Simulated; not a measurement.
Ti2O3 (P2₁/m, No. 11, 10 atoms in the cell; start mp-1101295; a measured phase of this formula has another space group) was calculated with r²SCAN+rVV10 (PAW).

Numerical settings: plane-wave cutoff 560 eV, 8×12×6 k mesh (along the axes of the cell as run), Fermi–Dirac smearing 0.01 eV, no spin polarisation, scalar-relativistic PAW data made under PBE.

Cell (relaxed at this level):

```xyz
10
Lattice="5.1255 0.0000 0.0199 0.0000 2.9966 0.0000 -1.4367 0.0000 7.0301" Properties=species:S:1:pos:R:3 pbc="T T T"
Ti    -0.1218     0.7491     4.6338
Ti     3.8106     2.2474     2.4162
Ti     1.3415     0.7491     0.1735
Ti     2.3474     2.2474     6.8765
O     -0.9055     2.2474     5.9609
O      4.5943     0.7491     1.0891
O      0.3623     2.2474     3.5327
O      3.3266     0.7491     3.5173
O      1.4617     0.7491     5.8506
O      2.2272     2.2474     1.1994
```

### Question
Estimate the band gap and direct gap at Γ that the calculation returns.

### Answer

* **band gap**: 0.34 eV (on the SCF k mesh)
* **direct gap at Γ**: 1.15 eV

Note: the relaxation could not lower the start's symmetry, so the cell can be a saddle point above a distorted one.

Both gaps belong to the non-magnetic state. Ti³⁺ has one d electron, and no magnetic order was tried, so a spin-polarised state may lie lower and have another gap.

Computed values are for the static lattice.

The result took about 13 core-minutes (a rough figure).

A start named mp-… is a Materials Project structure, which need not be a measured phase.

The program is a code for electronic structure.
